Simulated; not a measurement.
Surface: beta-cristobalite SiO2(111) with single silanols, 2x2 cell, lowest Si atoms H-capped and held; cell 10.3 x 10.3 Å at 60°; in-plane lattice constant set by hand; about 7 Å thick over the host's atoms, 24 atoms held. Method: PBE-D3(BJ) (plane waves to 420 eV, PAW). Sampling: 1x1x1 k points. The slab states were run without spin polarisation. Results hold for this slab, coverage and mesh. No zero-point or entropy terms are included. Each state was relaxed from one prepared geometry.

End state of this step: HF replaces an OH group, which becomes water. Atoms near the product:

```
atom    x (Å)   y (Å)   z (Å)
-----  ------  ------  ------
Si(0)  10.182   0.061   7.573
Si(4)   7.358  -4.393   7.685
O(16)  10.046  -1.277   6.652
O(18)   9.116   1.199   7.133
O(27)   8.418  -3.323   7.043
O(28)   5.865  -3.763   7.488
O(34)   6.548   0.725   7.473
O(48)   9.850  -0.356   9.147
H(49)  10.631  -0.460   9.711
O(50)   7.464  -1.716  10.108
H(51)   7.498  -1.545  11.062
O(52)   7.649  -4.596   9.276
H(53)   7.616  -3.744   9.758
O(54)   4.937  -0.442   9.219
H(55)   5.737  -0.881   9.583
F(a0)   7.579   4.264   9.137
H(a1)   8.248  -1.236   9.749
```

Question: What energy does it take to move H2O into the gas, one a cell, with the surface relaxed behind it, and what are its closest contacts before it leaves?

Answer: 0.69 eV. Its closest contacts to the rest of the cell: H(a1)...O(48) 1.92 Å, O(50)...H(55) 1.99 Å, O(50)...H(53) 2.06 Å.

The cristobalite slab is an idealised model of a hydroxylated silica surface, not a relaxed bulk phase.
